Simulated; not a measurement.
SiC, pressure series

Take SiC in the wurtzite structure (space group P6_3mc, No. 186; a = 3.0759 Å, c = 5.0477 Å) as the base.

Cell and atoms are relaxed at each pressure.

All numbers come from an electronic-structure code, PBEsol, PAW, cutoff 420 eV, spin-orbit coupling left out.

```
P (GPa)  V (Å³/atom)
-------  -----------
-1.98         10.434
-1.00         10.387
0.30          10.326
0.70          10.308
1.49          10.272
2.99          10.206
5.00          10.119
7.50          10.017
10.00          9.920
```

Task: Fit a third-order Birch–Murnaghan equation of state.

Result: Least squares on P(V) = (3B₀/2)[(V₀/V)^(7/3) − (V₀/V)^(5/3)]·[1 + (3/4)(B₀′ − 4)((V₀/V)^(2/3) − 1)] gives V₀ = 10.34 Å³/atom, B₀ = 222 GPa and B₀′ = 3.9.

Between the base and pressure 10 GPa the gap moves from 2.12 eV to 2.05 eV, a mean slope of -7.5 meV/GPa.

Load acts through the strain it causes; cell and atoms are relaxed under it. No phonon test of stability was made. No other phases were tried under pressure.
